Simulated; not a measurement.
The reference is InAs in the zinc blende structure (space group F-43m, No. 216; a = 6.1863 Å).

The other end (x = 1) is InSb in the zinc blende structure (space group F-43m, No. 216): 36.52 Å³/atom, gap zero.

Level of theory: PBE (PAW; 420 eV plane waves; spin-orbit coupling left out).

Before the change:

The volume per atom is 29.59 Å³.

One thing is altered: Sb replaces 66.7 % of the As, ordered in a cell of 6 atoms (starting symmetry Imm2) and fully relaxed.

Starting cell:

```
CELL_PARAMETERS angstrom
      0.00000    -3.24633    -3.24633
     -6.49266     0.00000     0.00000
      3.24633     6.49266    -3.24633
ATOMIC_POSITIONS crystal
  Sb 0.50000 0.25000 0.00000
  Sb 0.83333 0.58333 0.66667
  As 0.16667 0.91667 0.33333
  In 0.00000 0.00000 0.00000
  In 0.33333 0.33333 0.66667
  In 0.66667 0.66667 0.33333
```

### Question
Predict the new mean first-shell distances.

### Answer
The mean first-shell distances amounts to As–In 2.707 Å (end compound 2.679 Å), Sb–In 2.861 Å (end compound 2.873 Å).

### Question
Predict the new volume per atom.

### Answer
The volume per atom goes up by 4.49 Å³ (29.59 Å³ → 34.08 Å³).

### Question
Predict the new mixing energy.

### Answer
The mixing energy comes out as +0.01 eV/atom (to 0.01 eV only: unlike meshes or grids).

These are small ordered cells, not random alloys; other orderings at the same x differ. With Sb present, leaving out spin-orbit coupling can change the band edges. Whether these cells are dynamically stable was not tested. All final runs are without spin polarisation. The zero or small gap of In3Sb2As, InAs and InSb can change with the level of theory.
